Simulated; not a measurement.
Substrate model: wurtzite AlN(10-10), 3x2 cell, 3 double layers, lowest double layer fixed; cell 9.3 x 10.0 Å; about 6 Å thick over the host's atoms, 24 atoms held. All values below come from PBE-D3(BJ) (plane waves to 420 eV, PAW). Sampling: 1x1x1 k points. The slab states were run without spin polarisation. A thicker slab, a larger cell or a denser mesh can move such energies by a tenth of an eV or more. Energies are static: no zero-point or thermal part. Each state was relaxed from one prepared geometry.

One SiH3CH3 a cell is brought to wurtzite AlN(10-10). Relaxed result near the molecule:

```
atom    x (Å)  y (Å)   z (Å)
------  -----  -----  ------
Al(2)   1.558  2.441   6.449
N(24)   3.118  1.859   7.223
Al(26)  4.672  2.442   6.430
N(27)   4.675  4.341   6.363
N(36)   3.115  6.846   7.220
Al(37)  3.122  5.082   7.012
N(48)   6.216  1.856   7.227
N(51)   7.774  4.341   6.365
N(60)   6.219  6.846   7.220
Al(61)  6.224  5.070   7.068
Si(b0)  5.517  3.953  10.021
C(b1)   3.712  4.202   9.582
H(b2)   3.554  5.252   9.264
H(b3)   3.403  3.437   8.837
H(b4)   3.077  4.053  10.467
H(b5)   5.942  4.884  11.106
H(b6)   6.409  4.361   8.858
H(b7)   5.871  2.549  10.343
```

### Question
What is the adsorption energy against the free SiH3CH3 and the slab before, and how much of it is dispersion?

### Answer
-0.84 eV (negative: bound); the D3 term gives -0.51 eV of it. Its closest contacts to the rest of the cell: H(b6)...Al(61) 1.93 Å, H(b3)...N(24) 2.28 Å, H(b2)...Al(37) 2.30 Å.
